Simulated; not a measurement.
**(Al,In)As: AlInAs2**

A 32-atom cell of (Al,In)As started in the zinc blende structure, site fractions Al 0.500, In 0.500, short-range order -0.04 in the first shell of the mixed sites (0 is random, a negative value favours unlike neighbours), space group P1 at the end.

The mixing enthalpy is taken against the end members in the zinc blende type, relaxed in the same cell and mesh.

All values below come from PBE (plane waves to 420 eV, PAW). Scalar-relativistic, without spin–orbit coupling; PBE gaps are too small against experiment. Its k-point mesh 3×3×3, Fermi–Dirac width 0.01 eV.

| Property | Result |
|---|---|
| volume per atom | 26.30 Å³ |
| Al–As bonds | 2.499 Å on average, from 2.463 to 2.540 (32) |
| As–In bonds | 2.658 Å on average, from 2.635 to 2.680 (32) |
| mixing enthalpy per site of the mixed sublattice | 25 meV |
| departure of the mean lattice parameter from Vegard's line | -0.2 % |
| PBE gap over the mesh and listed points off it | 0.49 eV |

```
CELL_PARAMETERS angstrom
     -5.94593     5.94928     5.94492
      5.94930    -5.94852     5.94752
      5.94546     5.94805    -5.94415
ATOMIC_POSITIONS crystal
  Al 0.99940 0.24435 0.75100
  In 0.99697 0.49693 0.49451
  Al 0.00465 0.75622 0.25307
  Al 0.25239 0.00528 0.75081
  Al 0.00669 0.00685 0.00507
  Al 0.24851 0.24045 0.49722
  In 0.24296 0.49308 0.24553
  In 0.50240 0.75712 0.74982
  In 0.24743 0.75659 0.00450
  Al 0.49828 0.00566 0.50400
  Al 0.49441 0.24353 0.24680
  In 0.74799 0.49328 0.74989
  In 0.49764 0.48833 0.99520
  In 0.75686 0.75689 0.50452
  In 0.75643 0.00666 0.25436
  Al 0.74880 0.24833 0.99611
  As 0.23746 0.48921 0.98656
  As 0.24688 0.76387 0.74917
  As 0.25075 0.99948 0.50297
  As 0.50070 0.23172 0.99980
  As 0.25081 0.23831 0.25304
  As 0.48481 0.48672 0.73384
  As 0.49750 0.76216 0.49320
  As 0.76759 0.01664 0.00318
  As 0.50355 0.01316 0.26647
  As 0.75042 0.23492 0.74944
  As 0.73407 0.48622 0.48618
  As 0.99413 0.76290 0.01035
  As 0.76049 0.74892 0.24659
  As 0.01779 0.01370 0.76703
  As 0.01711 0.25207 0.51667
  As 0.98414 0.50044 0.23311
```
